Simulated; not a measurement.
# A short convergence ladder for HfCo (Cmcm, 4 atoms in the cell)

```xyz
4
Lattice="1.5909 -4.7223 0.0000 1.5909 4.7223 0.0000 0.0000 0.0000 4.2009" Properties=species:S:1:pos:R:3 pbc="T T T"
Hf     1.5909    -3.3951     3.1507
Hf     1.5909     3.3951     1.0502
Co     1.5909    -0.8012     3.1507
Co     1.5909     0.8012     1.0502
```
Moments meant for the start (each program seeds them in its own way; μB, in the order of the atoms Hf Hf Co Co): 0.0 0.0 3.0 3.0.

Base method: LDA (PW92), default PAW files made with PBE (plane waves).

Base settings: basis.ecutwfc = 420 eV; kpoints.mp_grid.grid = 7 7 5; hamiltonian.xc = lda; hamiltonian.pseudopotentials = {kind: paw} (the program's default PAW files); magnetization.spin_polarized = true; scf.occupations.method = gaussian; scf.occupations.width = 0.1 eV.

**The force threshold of a relaxation**

On HfCo (Cm, 4 atoms in the cell): one atom moved by 0.15 angstrom.

In this ladder: relax = atoms.

The mesh stays at the base's, so the ladder's end is converged at best in this setting alone.

Only quantities that move along the ladder and can be compared are tabulated.

| relax.f_tol | largest force left (eV/Å) | relaxation steps |
|---|---|---|
| 0.2 eV/Å | 0.0193 | 3 |
| 0.1 eV/Å | 0.0199 | 3 |
| 0.05 eV/Å | 0.0203 | 4 |
| 0.03 eV/Å | 0.0205 | 4 |
| 0.02 eV/Å | 0.0017 | 4 |
| 0.01 eV/Å | 0.0012 | 4 |
| 0.005 eV/Å | 0.0009 | 4 |
| 0.002 eV/Å | 0.0006 | 5 |
| 0.001 eV/Å | 0.0008 | 5 |

Coarsest relax.f_tol that holds the largest force left within 0.01 eV/Å of the last step, with all finer ones: 0.02 eV/Å; the step before is off by 0.020 eV/Å.

On the base run: the starting cell comes from a database of computed structures (which also holds hypothetical and non-ambient phases and stackings), without a prior relaxation at this level. Its lattice was rescaled by up to half a per cent. The starting moments vanished: the run ended non-magnetic, which need not be the lowest state. The program warned that a starting moment was not kept. In the base run, with a pressure of about -11 GPa the cell is away from its equilibrium volume at this level.

Keys are those of the program.
